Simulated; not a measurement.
Base system: Ba in the bcc (W type) structure (space group Im-3m, No. 229; a = 4.883 Å; relaxed with 0.1 eV smearing). Axes: x, y, z lie along the cube axes.

Level of theory: PBEsol, PAW, 420 eV (scalar-relativistic without spin-orbit coupling).

For the base:

```
Property                         Value
-----------------------------  -------
Shortest interatomic distance  4.229 Å
Band gap                          zero
```

One thing is altered: tensor shear ε_xy = +0.97 % (engineering shear γ = 0.0194), atoms relaxed at fixed cell.

Estimate the effect on the shortest interatomic distance, stress, energy relative to the base and band gap.

The shortest interatomic distance falls by 0.027 Å (4.229 Å → 4.202 Å); the stress (xx, yy, zz, yz, xz, xy; compression positive) amounts to (0.0, 0.0, 0.0, 0.0, 0.0, -0.2) GPa; the energy rises by 0.8 meV/atom; the band gap remains zero.

The cells carry an imposed strain or load. Whether these cells are dynamically stable was not tested. The base started in Cmcm and relaxed to Im-3m at this level.
